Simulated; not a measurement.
# Variants of one calculation on KHCO3 (P1, 12 atoms in the cell)

```
KHCO3
1.0
    3.78055     0.00000     0.00000
    0.00203     5.70954     0.00000
    1.76595     2.73608     7.40349
K H C O
2 2 2 6
Direct
  0.03550   0.16871   0.66875
  0.96347   0.83577   0.32826
  0.48580   0.70095   0.96255
  0.51272   0.29332   0.03397
  0.38713   0.61273   0.76050
  0.60929   0.39079   0.23842
  0.43224   0.78302   0.83671
  0.57202   0.21485   0.16699
  0.42146   0.38093   0.85099
  0.57348   0.61551   0.15466
  0.29252   0.69480   0.61179
  0.71437   0.30862   0.38642
```

Base run A: HSE06, default PAW files made with PBE, self-consistent single point.

Its settings: basis.ecutwfc = 420 eV; kpoints.mp_grid.grid = 4 2 2; hamiltonian.xc = hse06; hamiltonian.pseudopotentials = {kind: paw} (the program's default PAW files); scf.occupations.method = fermi_dirac; scf.occupations.width = 0.02 eV.

The starting cell comes from a database of computed structures (which also holds hypothetical and non-ambient phases and stackings), without a prior relaxation at this level. Its atoms were displaced at random from the sites of space group no. 2. In the base run, the pressure is about -4 GPa and forces exceed 1 eV/Å. The displaced atoms contribute to this pressure, so it doesn't by itself show how far the cell is from its equilibrium volume. The program's pressure includes its estimate of the finite-basis (Pulay) stress.

ΔF is the free energy per atom less that of run A. A dash stands where there is no value to compare (another energy zero or no entropy term, no result, no spin, no clean gap, or a mesh too coarse for one). Absolute energies have different zeros for different potentials, functionals, Hubbard and dispersion terms and are not compared across them.

Runs:
- B: hamiltonian.xc: hse06 → pbesol [PBEsol]
- C: hamiltonian.xc: hse06 → pbe0 [PBE0]
- D: kpoints.mp_grid.grid: 4 2 2 → 3 2 2
- E: kpoints.mp_grid.grid: 4 2 2 → 4 3 2
- F: scf.convergence.dr2_threshold: default (1e-07 eV) → 1e-12 eV
- G: scf.eigensolver.kind: default (the program chose davidson) → davidson
- H: scf.exx.singularity: default → wigner_seitz
- I: scf.mixing.preconditioner: default (the program chose none) → kerker; scf.mixing.q_tf: default → 1.5

```tsv
run	ΔF (meV/atom)	pressure (GPa)	largest force (eV/Å)	gap on the mesh (eV)	k-points
A	0.00	-3.73	2.331	6.541	12
B	–	-2.16	2.188	4.700	12
C	–	-3.77	2.334	7.316	12
D	-0.07	-3.73	2.331	6.541	8
E	-0.29	-3.74	2.334	6.541	14
F	0.00	-3.73	2.331	6.541	12
G	0.00	-3.73	2.331	6.541	12
H	0.00	-3.73	2.331	6.541	12
I	0.00	-3.73	2.331	6.541	12
```

Run B against A: The pressure goes from -3.73 to -2.16 GPa, the largest force goes from 2.331 to 2.188 eV/Å and the gap on the mesh goes from 6.541 to 4.700 eV.

Run F against A: The free energy hardly moves (within 1 meV/atom), the pressure stays at -3.73 GPa, the largest force stays at 2.331 eV/Å and the gap on the mesh stays at 6.541 eV.

Run C against A: The pressure moves little (-3.73 to -3.77 GPa), the largest force hardly changes (2.331 to 2.334 eV/Å) and the gap on the mesh goes from 6.541 to 7.316 eV.

Keys are those of the program.
